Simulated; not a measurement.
```
CELL_PARAMETERS angstrom
      6.30772     0.00415     0.00486
     -3.15021     5.49647    -0.00592
      0.00792    -0.00652    10.27627
ATOMIC_POSITIONS crystal
  Ga 0.16628 0.32545 0.00022
  Ga 0.15832 0.32656 0.50651
  Ga 0.16543 0.83850 0.98936
  Si 0.17607 0.83874 0.50394
  Ga 0.66248 0.33158 0.99579
  Si 0.65933 0.31703 0.50781
  Si 0.66530 0.83517 0.99099
  Si 0.66565 0.83658 0.50401
  Ga 0.33631 0.17216 0.24639
  Si 0.33756 0.17458 0.75414
  Si 0.33328 0.66730 0.24475
  Si 0.33616 0.66173 0.75074
  Ga 0.83379 0.17044 0.24791
  Ga 0.84085 0.18024 0.75891
  Ga 0.83127 0.66449 0.24244
  Si 0.82775 0.66092 0.75035
  C  0.17698 0.35401 0.19814
  C  0.18619 0.34558 0.69492
  N  0.17964 0.82469 0.19599
  C  0.16907 0.83132 0.68527
  N  0.66650 0.33636 0.19286
  C  0.65917 0.34303 0.68399
  N  0.63985 0.81969 0.17822
  N  0.65211 0.80769 0.67855
  N  0.34184 0.14945 0.44721
  C  0.33452 0.16620 0.92960
  N  0.34951 0.69325 0.43265
  N  0.35796 0.68095 0.92488
  C  0.81253 0.15090 0.44542
  C  0.82315 0.14980 0.94817
  N  0.83388 0.67237 0.44721
  C  0.82123 0.67325 0.93065
```

The mixing enthalpy is taken against the end members in the wurtzite type (which need not be the stable form of CSi), relaxed in the same cell and mesh.

Levels used, each named beside its values: PBE (plane waves to 420 eV, PAW); HSE06 (plane waves to 420 eV, PAW). Geometries and values that name no level are of the first. No spin–orbit coupling; PBE gaps are too small against experiment. Its k-point mesh 4×4×2, Fermi–Dirac width 0.01 eV. HSE06 ran on meshes of its own (3×3×2); its edges and gaps are taken over the mesh and over extra points off it, mostly where PBE has its edges.

### Question
Give the composition and order of this alloy cell, and its volume, bond lengths, mixing enthalpy and gap.

### Answer
A 32-atom cell of (Ga,Si)(N,C) started in the wurtzite structure, site fractions Ga 0.500, Si 0.500, N 0.500, C 0.500, short-range order 0.00 among the nearest mixed sites of the first mixed sublattice (0 is random, a negative value favours unlike neighbours), space group P1 at the end.
- volume per atom: 11.14 Å³
- C–Ga bonds (within 1.22 times the sum of covalent radii): 1.969 Å on average, from 1.905 to 2.040 (16)
- Ga–N bonds (within 1.22 times the sum of covalent radii): 2.036 Å on average, from 1.874 to 2.208 (16)
- C–Si bonds (within 1.22 times the sum of covalent radii): 1.868 Å on average, from 1.786 to 2.015 (16)
- N–Si bonds (within 1.22 times the sum of covalent radii): 1.876 Å on average, from 1.774 to 2.051 (16)
- mixing enthalpy per site of the first mixed sublattice: 228 meV
- departure of the mean lattice parameter from Vegard's line: under 0.15 %, inside the noise of the relaxations
- PBE gap over the mesh and listed points off it: 0.22 eV
- HSE06 gap (3×3×2 mesh): 1.09 eV
